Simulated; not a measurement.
Computed with PBE (plane waves to 420 eV, PAW).

Plane-averaged electrostatic potential energy along the normal, in eV from the Fermi level, for O on the 1x1 (111) surface of fcc Pd, one in a 2x2 cell, started at the site 'bridge Pd-Pd (span 2.8 Å)':

```tsv
z (Å)	V (eV)
5.20	5.22
5.49	5.22
5.78	5.22
6.07	5.22
6.36	5.21
6.64	5.20
6.93	5.18
7.22	5.14
7.51	5.04
7.80	4.82
8.09	4.34
8.38	3.26
8.67	0.62
8.96	-5.75
9.24	-13.12
9.53	-17.70
9.82	-15.56
10.11	-8.81
10.40	-1.75
10.69	1.23
10.98	-0.47
11.27	-6.90
11.56	-14.06
11.84	-17.93
12.13	-15.10
12.42	-8.22
12.71	-1.42
13.00	0.98
13.29	-1.32
13.58	-8.02
13.87	-14.91
14.16	-17.91
14.44	-14.27
14.73	-7.20
15.02	-0.73
15.31	1.12
15.60	-1.60
15.89	-8.59
16.18	-15.48
16.47	-18.10
16.76	-14.21
17.04	-7.70
17.33	-2.10
17.62	0.64
17.91	2.74
18.20	4.60
18.49	5.35
18.78	5.59
19.07	5.67
19.36	5.70
19.64	5.72
19.93	5.72
20.22	5.72
20.51	5.73
20.80	5.73
21.09	5.73
21.38	5.73
21.67	5.73
21.96	5.73
```

Slab: 17 atoms, 6.8 Å thick at the start under the adsorbate (thin: gaps and levels are the slab's own); k 6x6x1, smearing 0.1 eV, dipole-corrected; 8 atoms held, the rest relaxed; start symmetry kept, larger cells not searched; no spin, no spin-orbit, no U, no dispersion correction. At the end it is bonded to 3 Pd. In PBE it is, or lies within 0.03 eV of, the lowest of the starts that converged.

### Question
The surface cell has an area of 26.94 Å². What dipole along the normal does the step between the two vacuum levels imply?

### Answer
the top vacuum level lies 0.51 eV above the bottom one; p = −ε₀ A ΔV (ε₀ = 0.005526 e/(V·Å)) gives -0.08 e·Å a cell.
